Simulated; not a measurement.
Wall time of one geometry of octane (C$_{8}$H$_{18}$) on 8 threads on AMD EPYC 9R45. Gaussian bases, the program's default integral fits (for RI-MP2, def2-universal-jkfit and cc-pVTZ-RIFIT), an otherwise idle machine; small jobs can leave threads idle. Runs that failed, didn't converge or took under half a second are not listed.

```csv
level/basis,basis functions,asked for,time
RI-MP2/cc-pVTZ,492,energy,1.3 s
PBE/def2-TZVPD,458,energy and forces,1.6 s
r2SCAN/def2-TZVPD,458,energy and forces,2.2 s
PBE0/def2-TZVPD,458,energy and forces,3.2 s
CCSD(T)/cc-pVDZ,202,energy,5.0 s
wB97M-V/def2-TZVPD,458,energy and forces,6.0 s
```
